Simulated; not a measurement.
CaO (Fm-3m), PBE, rigid bands run with an electronic-structure code. Band gap 3.65 eV, N_c = 4.03e19 cm⁻³ and N_v = 1.51e20 cm⁻³ at 300 K, conductivity masses of 0.568 mₑ (electrons) and 1.37 mₑ (holes). Take k_BT = 0.02585 eV.

Problem. What thermal injection velocity √(2k_BT/πm) limits a ballistic channel?

Solution. 7.14e6 cm/s for electrons and 4.60e6 cm/s for holes, a ratio of √(m_h/m_e) = 1.55, for dilute carriers.

Problem. A film of it is 8 nm thick. Estimate the confinement energies in an infinite well.

Solution. ħ²π²/(2m t²) = 0.376 eV·nm²/(m/mₑ × t²) gives 10.3 meV for electrons and 4.29 meV for holes, so the gap would widen to about 3.66 eV. Finite barriers and nonparabolic bands lower this, and with several valleys or bands the heaviest mass along the normal sets the lowest level, not this average.

Problem. Find the intrinsic carrier density and the intrinsic Fermi level.

Solution. n_i = √(N_c N_v) exp(−E_g/2k_BT) = 7.80e19 × exp(−70.59) = 1.7e-11 cm⁻³. The level lies (k_BT/2) ln(N_v/N_c) = 17 meV from mid-gap (positive towards the conduction band). Each 0.1 eV added to the gap lowers n_i by a factor of 6.9. PBE strongly underestimates the gap of CaO, so the real intrinsic density is lower by many orders of magnitude.

Rigid bands with the computed gap; masses take one relaxation time for all states. Spin-orbit coupling is left out; where it splits the top of the valence band, N_v and the p-type Seebeck coefficient come out somewhat high without it. Geometry: cell and atoms relaxed with PBEsol.
